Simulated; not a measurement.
Cell and atoms of amorphous silicon (Si64): The frame is taken from the quench, at a set temperature of 300 K (mean kinetic temperature of the stretch 320 K), run with the CHGNet potential and a short-range wall. The volume is set by the preparation, not predicted. It is a model cell: composition and starting density were chosen by hand, and all elements were melted together. Levels lie close to the Fermi energy in this frame, and no moments were tried. The stretch lasted under a few ps.

```
CELL_PARAMETERS angstrom
     10.81274     0.00000     0.00000
      0.00000    10.81274     0.00000
      0.00000     0.00000    10.81274
ATOMIC_POSITIONS crystal
  Si 0.02418 0.44286 0.82932
  Si 0.93287 0.96825 0.53640
  Si 0.14123 0.95875 0.57961
  Si 0.89191 0.53375 0.68345
  Si 0.94893 0.28979 0.14513
  Si 0.44861 0.83638 0.58712
  Si 0.21601 0.91492 0.09015
  Si 0.98148 0.05418 0.90923
  Si 0.62763 0.80855 0.45466
  Si 0.70695 0.34750 0.58804
  Si 0.42782 0.75313 0.35567
  Si 0.33913 0.36556 0.67000
  Si 0.26235 0.80869 0.48473
  Si 0.77639 0.37192 0.26380
  Si 0.16294 0.95176 0.79919
  Si 0.75326 0.64391 0.49238
  Si 0.83894 0.58545 0.28830
  Si 0.75676 0.54256 0.98009
  Si 0.90356 0.92298 0.21978
  Si 0.12575 0.18936 0.25968
  Si 0.31497 0.42332 0.07198
  Si 0.57998 0.53395 0.57266
  Si 0.51632 0.82183 0.97632
  Si 0.75131 0.38869 0.81824
  Si 0.86897 0.09901 0.08653
  Si 0.14658 0.73643 0.96934
  Si 0.18202 0.17629 0.83175
  Si 0.17379 0.42060 0.30756
  Si 0.09204 0.27228 0.47132
  Si 0.48953 0.09204 0.18854
  Si 0.44156 0.64312 0.73051
  Si 0.41982 0.87778 0.14918
  Si 0.64851 0.14306 0.04759
  Si 0.17704 0.64205 0.58075
  Si 0.23597 0.40573 0.85407
  Si 0.64078 0.99297 0.89740
  Si 0.24803 0.17111 0.59755
  Si 0.59365 0.11527 0.38869
  Si 0.49712 0.43796 0.95208
  Si 0.60791 0.33992 0.39761
  Si 0.57132 0.62745 0.89527
  Si 0.46764 0.54323 0.37044
  Si 0.05434 0.60946 0.33144
  Si 0.43485 0.05463 0.53924
  Si 0.82634 0.91252 0.82791
  Si 0.32746 0.21945 0.15213
  Si 0.23834 0.61291 0.78870
  Si 0.29173 0.47814 0.48930
  Si 0.32887 0.07991 0.97982
  Si 0.90995 0.19093 0.58524
  Si 0.54471 0.32745 0.76068
  Si 0.92600 0.75173 0.95233
  Si 0.14763 0.57568 0.12411
  Si 0.01146 0.70802 0.74141
  Si 0.81078 0.74299 0.13471
  Si 0.93168 0.23831 0.79022
  Si 0.67085 0.36907 0.07604
  Si 0.56078 0.10107 0.72584
  Si 0.76305 0.97133 0.39433
  Si 0.39006 0.94072 0.78251
  Si 0.84179 0.79705 0.63332
  Si 0.10175 0.96972 0.27276
  Si 0.00589 0.48090 0.51262
  Si 0.96793 0.48555 0.05014
```

Computed with PBE, scalar-relativistic without spin-orbit coupling (plane waves to 420 eV, PAW). Sampling: one k-point at (1/4, 1/4, 1/4); Fermi-Dirac width 0.05 eV; no spin polarisation. One k-point is coarse where levels lie close to the Fermi energy, as here: forces can move by some tenths of an eV/Å on a denser mesh.

**Question.** What static pressure (without the ions' kinetic part) does the frame have on this sampling and cutoff?

**Answer.** -0.23 GPa

**Question.** What forces act on the atoms?

**Answer.** 
```
atom     Fx     Fy     Fz
----  -----  -----  -----
Si1    0.16  -0.71   0.84
Si2   -0.74   0.99   0.12
Si3    0.48   1.09  -0.21
Si4   -1.70  -0.40  -0.02
Si5    0.46  -0.43   1.07
Si6    0.95  -0.37   1.00
Si7   -0.39   0.13  -0.37
Si8    0.13   0.09  -1.04
Si9   -0.87   0.58  -0.30
Si10   0.81  -0.40   0.42
Si11   0.56   1.05  -1.50
Si12   0.77  -0.51  -0.26
Si13  -0.68   0.47  -1.04
Si14   0.26   0.35   0.39
Si15  -0.05  -0.80   0.20
Si16   0.30  -0.30   0.09
Si17   0.19  -0.02   0.28
Si18   0.99   0.79  -0.46
Si19  -1.44   0.38  -0.05
Si20  -0.10   0.77  -0.21
Si21  -0.25   0.27  -0.16
Si22  -0.71   0.31   0.06
Si23   0.62   0.17  -1.46
Si24   0.83  -0.28  -0.26
Si25  -1.02  -0.46   0.46
Si26   0.37   0.78  -0.19
Si27  -0.23  -0.15  -0.36
Si28  -0.01  -0.17  -0.16
Si29  -0.34  -0.29   0.52
Si30   1.23  -0.81   0.84
Si31   1.20   0.42  -1.66
Si32  -0.27   0.33   2.02
Si33   0.90   0.63   0.27
Si34  -1.02  -1.09   0.02
Si35  -0.06  -0.15   0.51
Si36  -0.53  -0.60  -0.37
Si37  -0.52  -0.76   0.19
Si38  -0.56   0.13  -0.27
Si39  -0.29  -0.57   0.84
Si40  -0.06  -0.12  -0.63
Si41   0.42   1.04   0.48
Si42   0.19  -1.48   0.65
Si43   0.02   0.42   0.02
Si44   1.19   0.35   0.20
Si45   0.78  -0.61  -0.08
Si46  -1.58   0.71   0.09
Si47  -0.41   0.66   1.09
Si48   0.59   0.09  -0.48
Si49  -0.81  -0.48  -0.46
Si50  -0.32  -0.05  -0.76
Si51  -0.59  -0.97  -0.18
Si52  -0.09  -0.13  -0.26
Si53   0.71  -0.04   0.29
Si54   0.35   0.32   0.33
Si55  -0.50   0.19  -0.01
Si56   0.01   0.26   0.87
Si57  -0.80  -1.02  -0.52
Si58  -0.94   0.49  -0.22
Si59  -0.04   0.25  -0.48
Si60   0.41   0.23   1.46
Si61   0.03   0.35   0.11
Si62   0.99  -0.46   0.40
Si63   1.17  -0.02  -0.63
Si64  -0.12  -0.44  -1.08
```
(forces in eV/Å)
